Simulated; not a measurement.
The starting structures come from a database of crystals and need not be the phases stable at ambient conditions.

 Where the default PAW files enter, the runs use the earlier of the program's two default sets.

Crystal: MgBr2 (P-3m1, CdI2 type, not sure to be the ambient phase, 3 atoms a cell, 26.4 Å³ an atom); both levels run on this one cell.

Complex bands along the normal of (001) by the program (plane waves, PAW, no spin-orbit coupling). r2SCAN gives a gap of 5.22 eV and a slowest mid-gap decay of 0.316 1/Å.

Task: What does PBE give on the same cell, and what does that do to the current through 2 nm?

Result: Gap 4.37 eV, κ = 0.286 1/Å. The mid-gap transmission through 2 nm changes by exp(2 × 20 × (0.316 − 0.286)) = a factor of 3.3 against r2SCAN.

The program is an electronic-structure code.
